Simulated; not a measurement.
## Several settings converged on VH₂ (I4mm, 3 atoms in the cell)

```
VH2
1.0
    0.00000     2.10387     2.10387
    2.10387     0.00000     2.10387
    2.10387     2.10387     0.00000
V H
1 2
Direct
  0.01188   0.01188   0.98812
  0.75000   0.75000   0.75000
  0.25000   0.25000   0.25000
```

Base method: PBEsol, default PAW files made with PBE (plane waves).

Base settings: basis.ecutwfc = 420 eV; kpoints.mp_grid.grid = 13 13 13; hamiltonian.xc = pbesol; hamiltonian.pseudopotentials = {kind: paw} (the program's default PAW files); scf.occupations.method = gaussian; scf.occupations.width = 0.1 eV.

The count of work is k-points × plane waves × bands × iterations; it is no time. 

**The cutoff for other potential files**

Level: DFT, PBEsol, plane waves, harder PAW files (source: dft) made with PBE.

In this ladder: hamiltonian.pseudopotentials = {kind: paw, source: dft}.

The second cell is the first with its lattice scaled by 0.98.

The mesh stays at the base's, so the ladder's end is converged at best in this setting alone.

The first pressure column holds the program's estimate of the finite-basis (Pulay) stress, which hides part of the cutoff error; the other is without it.

Only quantities that move along the ladder and can be compared are tabulated.

```tsv
basis.ecutwfc	free energy less the last step's (meV/atom)	energy of the compressed cell less the first (meV/atom)	pressure (GPa)	pressure without the Pulay estimate (GPa)	largest difference of a force vector from the last step's (eV/Å)	count of work / last
380 eV	1883.55	-29.57	-19.57	-213.12	0.068	0.098
460 eV	493.85	4.86	-1.46	-75.12	0.028	0.14
590 eV	42.02	-1.41	-6.08	-14.12	0.006	0.21
715 eV	2.42	0.47	-5.28	-6.03	0.000	0.30
840 eV	0.25	0.33	-5.33	-5.36	0.000	0.33
1010 eV	0.17	0.33	-5.34	-5.34	0.000	0.47
1260 eV	0.07	0.32	-5.34	-5.35	0.000	0.66
1680 eV	0.00	0.32	-5.34	-5.34	0.000	1.0
```

Coarsest basis.ecutwfc that holds the pressure without the Pulay estimate within 0.2 GPa of the last step, with all finer ones: 840 eV, at 0.33 of the last step's count of work; the step before is off by 0.70 GPa.

Coarsest basis.ecutwfc that holds the free energy within 5 meV/atom of the last step, with all finer ones: 715 eV, at 0.30 of the last step's count of work; the step before is off by 42 meV/atom.

Coarsest basis.ecutwfc that holds the pressure within 1 GPa of the last step, with all finer ones: 590 eV, at 0.21 of the last step's count of work; the step before is off by 3.9 GPa.

The energy difference between the two cells stays within 1 meV/atom of the last step's from 715 eV on, the total only from 840 eV on: much of the error is common to both cells and cancels.

At the lowest cutoff the pressure without the Pulay estimate lies 208 GPa under the last step's, the usual sign of Pulay stress in an incomplete plane-wave basis.

**The density cutoff**

The mesh stays at the base's, so the ladder's end is converged at best in this setting alone.

Only quantities that move along the ladder and can be compared are tabulated.

| basis.ecutrho_ratio | pressure (GPa) |
|---|---|
| 2 | -5.42 |
| 3 | -5.33 |
| 4 | -5.33 |
| 5 | -5.33 |
| 6 | -5.33 |
| 8 | -5.33 |
| 10 | -5.33 |
| 12 | -5.33 |
| 16 | -5.33 |

Coarsest basis.ecutrho_ratio that holds the pressure within 0.05 GPa of the last step, with all finer ones: 3; the step before is off by 0.08 GPa.

**The relaxed cell against the cutoff**

On VH2 (Fm-3m, 3 atoms in the cell): atoms on their sites.

In this ladder: relax = cell and atoms.

The mesh stays at the base's, so the ladder's end is converged at best in this setting alone.

Only quantities that move along the ladder and can be compared are tabulated.

```tsv
basis.ecutwfc	relaxed volume (Å³/atom)	relaxation steps
210 eV	6.209	6
250 eV	5.774	16
295 eV	5.978	13
355 eV	6.020	6
420 eV	6.019	4
505 eV	6.018	4
630 eV	6.017	4
840 eV	6.017	4
```

Coarsest basis.ecutwfc that holds the relaxed volume within 0.03 Å³/atom of the last step, with all finer ones: 355 eV; the step before is off by 0.039 Å³/atom.

At the lowest cutoff the run ends practically at the starting volume (18.625 Å³ for the 3 atoms), 3.2 % above the highest cutoff's result, so this row can't be trusted as a relaxed volume. The program relaxes on a stress corrected for the finite basis.

On the base run: the starting cell comes from a database of computed structures (which also holds hypothetical and non-ambient phases and stackings), without a prior relaxation at this level. Its lattice was rescaled by up to half a per cent. One atom was moved a little off its site on purpose. Spin polarisation is off.

Keys are those of the program.
